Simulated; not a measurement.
We consider rock-salt TbN, described by r²SCAN-D4 (PAW).

Numerical settings: plane-wave cutoff 560 eV, 20×20×20 k mesh, Fermi–Dirac smearing 0.05 eV, spin-polarised with parallel moments, scalar-relativistic PAW data made under PBE.

Computed at the level's own relaxed cell.

What does this level give for the volume per atom, bulk modulus, equilibrium lattice constant a and pressure derivative B′ of the bulk modulus?


volume per atom: 14.53 Å³/atom
bulk modulus: 156 GPa
equilibrium lattice constant a: 4.881 Å
pressure derivative B′ of the bulk modulus: 4.2

Measured, for comparison: equilibrium volume per atom 14.90 Å³/atom (temperature not stated, no zero-point or thermal correction; as tabulated in Natali et al. (2013), arXiv:1208.2410). Computed (rounded) less measured: equilibrium volume per atom -2.5 %.

Note: the magnetic order was assumed, not searched for or taken from measurement; the 4f shell is treated without U or exact exchange, so its levels and filling can be wrong.

Spin–orbit coupling is not included; it can open a gap where bands touch, and shift volumes and moduli.

Static lattice: no zero-point or thermal effects.
